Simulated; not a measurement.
**AlP under a change: P → Ru**

The reference is AlP in the zinc blende structure (space group F-43m, No. 216; a = 5.5078 Å).

One thing is altered: every P is replaced by Ru, then cell and atoms are relaxed.

All numbers come from PBE (PAW, no spin-orbit coupling). k-mesh 15×15×15 (Γ-centred); smearing 0.05 eV (Fermi–Dirac), for the changed cell.

```json
{
 "volume_per_atom": "20.95 Å³ (base 20.88 Å³)",
 "density": "5.07 g/cm³ (base 2.30 g/cm³)",
 "lattice_parameter_a": "5.514 Å (base 5.508 Å)",
 "space_group": "F-43m (No. 216) (base F-43m (No. 216))",
 "band_gap": "zero (base 1.63 eV)"
}
```

Final structure:

```xyz
2
Lattice="0.0000 2.7568 2.7568 2.7568 0.0000 2.7568 2.7568 2.7568 0.0000" Properties=species:S:1:pos:R:3 pbc="T T T"
Ru     4.1353     4.1353     4.1353
Al     0.0000     0.0000     0.0000
```

Whether these cells are dynamically stable was not tested. As relaxed here, AlRu is a hypothetical phase, not in the database extracts checked. The final runs are not spin-polarised. An odd electron count without spin: AlRu. AlRu has a high density of states at the Fermi level and may be magnetic at this level.
